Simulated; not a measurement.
Step 2 of the relaxation of H interstitial in bcc Mo, charge 0: positions (Å) and forces (eV/Å). The numbers are results of PBE, PAW (plane waves to 420 eV), not measurements. 4×4×4 shifted k-points, no spin polarisation. The relaxation began from host sites. No random moves were made, so the site's symmetry is held. Other starts of this defect can end lower.

```
55
Lattice="9.4825 0.0000 0.0000 0.0000 9.4825 0.0000 0.0000 0.0000 9.4825" Properties=species:S:1:pos:R:3:forces:R:3 pbc="T T T"
Mo    -0.0123    -0.0138    -0.0199    0.1188    0.1628    0.2210
Mo     1.4716     1.6342     1.5804    0.7176   -0.3260    0.0000
Mo    -0.0123    -0.0138     3.1807    0.1188    0.1628   -0.2210
Mo     1.5605     1.5942     4.7535    0.2210   -0.1628   -0.1188
Mo    -0.0072    -0.0015     6.3216    0.0795    0.0254    0.0000
Mo     1.5605     1.5942     7.8898    0.2210   -0.1628    0.1188
Mo    -0.0272     3.1925    -0.0234    0.2784   -0.3046    0.2426
Mo     1.5694     4.7468     1.5804    0.1488    0.0120    0.0000
Mo    -0.0272     3.1925     3.1842    0.2784   -0.3046   -0.2426
Mo     1.5702     4.7469     4.7515    0.1200   -0.1105   -0.1342
Mo    -0.0105     3.1720     6.3216    0.1419   -0.1532    0.0000
Mo     1.5702     4.7469     7.8918    0.1200   -0.1105    0.1342
Mo    -0.0103     6.3159    -0.0102    0.1342    0.1105    0.1200
Mo     1.5497     7.8638     1.5804    0.3031    0.3849    0.0000
Mo    -0.0103     6.3159     3.1710    0.1342    0.1105   -0.1200
Mo     1.5570     7.8704     4.7684    0.2426    0.3046   -0.2784
Mo    -0.0135     6.3112     6.3216    0.1475    0.1046    0.0000
Mo     1.5570     7.8704     7.8748    0.2426    0.3046    0.2784
Mo     3.1608    -0.0538    -0.1088    0.0000    0.3260    0.7176
Mo     4.8500     1.6342     1.5804   -0.7176   -0.3260    0.0000
Mo     3.1608    -0.0538     3.2696    0.0000    0.3260   -0.7176
Mo     4.7611     1.5942     4.7535   -0.2210   -0.1628   -0.1188
Mo     3.1608    -0.0091     6.3216    0.0000    0.0916    0.0000
Mo     4.7611     1.5942     7.8898   -0.2210   -0.1628    0.1188
Mo     3.1608     3.1991    -0.0307    0.0000   -0.3849    0.3031
Mo     4.7522     4.7468     1.5804   -0.1488    0.0120    0.0000
Mo     3.1608     3.1991     3.1915    0.0000   -0.3849   -0.3031
Mo     4.7514     4.7469     4.7515   -0.1200   -0.1105   -0.1342
Mo     3.1608     3.1675     6.3216    0.0000   -0.1324    0.0000
Mo     4.7514     4.7469     7.8918   -0.1200   -0.1105    0.1342
Mo     3.1608     6.3161    -0.0110    0.0000   -0.0120    0.1488
Mo     4.7719     7.8638     1.5804   -0.3031    0.3849    0.0000
Mo     3.1608     6.3161     3.1718    0.0000   -0.0120   -0.1488
Mo     4.7646     7.8704     4.7684   -0.2426    0.3046   -0.2784
Mo     3.1608     6.3103     6.3216    0.0000    0.0425    0.0000
Mo     4.7646     7.8704     7.8748   -0.2426    0.3046    0.2784
Mo     6.3339    -0.0138    -0.0199   -0.1188    0.1628    0.2210
Mo     7.9020     1.5896     1.5804    0.0000   -0.0916    0.0000
Mo     6.3339    -0.0138     3.1807   -0.1188    0.1628   -0.2210
Mo     7.9020     1.5819     4.7485    0.0000   -0.0254   -0.0795
Mo     6.3289    -0.0015     6.3216   -0.0795    0.0254    0.0000
Mo     7.9020     1.5819     7.8948    0.0000   -0.0254    0.0795
Mo     6.3488     3.1925    -0.0234   -0.2784   -0.3046    0.2426
Mo     7.9020     4.7525     1.5804    0.0000   -0.0425    0.0000
Mo     6.3488     3.1925     3.1842   -0.2784   -0.3046   -0.2426
Mo     7.9020     4.7517     4.7547    0.0000   -0.1046   -0.1475
Mo     6.3321     3.1720     6.3216   -0.1419   -0.1532    0.0000
Mo     7.9020     4.7517     7.8886    0.0000   -0.1046    0.1475
Mo     6.3319     6.3159    -0.0102   -0.1342    0.1105    0.1200
Mo     7.9020     7.8953     1.5804    0.0000    0.1324    0.0000
Mo     6.3319     6.3159     3.1710   -0.1342    0.1105   -0.1200
Mo     7.9020     7.8908     4.7517    0.0000    0.1532   -0.1419
Mo     6.3351     6.3112     6.3216   -0.1475    0.1046    0.0000
Mo     7.9020     7.8908     7.8916    0.0000    0.1532    0.1419
H      3.1608     0.7902     1.5804    0.0000    0.0000    0.0000
```

The cell's energy here lies 0.24 eV above the relaxed end, reached after 5 steps.
